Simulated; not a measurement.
# Mo(P,N): Mo2NP

A 16-atom cell of Mo(P,N) started in the WC type structure, site fractions P 0.500, N 0.500, short-range order -0.50 in the first shell of the mixed sites (0 is random, a negative value favours unlike neighbours), space group Imm2 at the end, an ordered arrangement that its symmetry holds.

The mixing enthalpy is taken against the end members in the WC type type (which need not be the stable form of MoP and MoN), relaxed in the same cell and mesh.

These are PBE (plane waves to 420 eV, PAW) values and carry that method's errors. Spin–orbit coupling is left out; the runs are not spin-polarised. Its k-point mesh 7×7×6, Fermi–Dirac width 0.05 eV.

```
Item                                                                                               Value
----------------------------------------------------------  --------------------------------------------
volume per atom                                                                                 12.52 Å³
Mo–N bonds                                                  2.328 Å on average, from 2.297 to 2.389 (24)
Mo–P bonds                                                  2.362 Å on average, from 2.358 to 2.369 (24)
mixing enthalpy per site of the mixed sublattice                                                 607 meV
departure of the mean lattice parameter from Vegard's line                                        +0.8 %
```

```xyz
16
Lattice="-3.0520 5.3592 0.0004 -3.0520 -5.3592 0.0004 3.0512 0.0000 6.1231" Properties=species:S:1:pos:R:3 pbc="T T T"
Mo    -1.5257    -2.6630     0.0731
Mo    -1.5267    -2.6630     2.9890
Mo    -3.0523     0.0166    -0.0725
Mo    -3.0521     0.0166     3.1350
Mo    -0.0003     0.0166    -0.0729
Mo    -0.0001     0.0166     3.1347
Mo    -1.5257     2.6961     0.0731
Mo    -1.5267     2.6961     2.9890
N     -3.0522     3.6045     1.5312
P     -0.0006    -1.8512     4.5926
P     -1.5262     0.8284     1.5311
N     -1.5266     0.9249     4.5928
P     -4.5782     0.8284     1.5314
N      1.5254     0.9249     4.5924
N     -3.0522    -1.7547     1.5312
P     -0.0006     3.5080     4.5926
```
